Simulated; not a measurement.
Take K$_{2}$S in the anti-fluorite structure (space group Fm-3m, No. 225; a = 7.462 Å) as the base. Axes: x, y, z lie along the cube axes.

All numbers come from DFT with PBE, PAW potentials and a 420 eV plane-wave cutoff, without spin-orbit coupling.

Modification: the cell is stretched by 2.91 % along y with no lateral relaxation, atoms relaxed at fixed cell.

### Question
Predict the stress tensor and what it implies for the stiffness.

### Answer
Stress of the strained cell less that of the base (GPa, compression positive):
```
  -0.27    0.00    0.00
   0.00   -0.96    0.00
   0.00    0.00   -0.27
```

Then −Δσ_ii/ε with ε = 0.0291 gives secant stiffness values (nonlinear terms included at this strain): C22 ≈ 33 GPa, C12 ≈ 9.2 GPa and C23 ≈ 9.2 GPa.

No phonon test of stability was made.
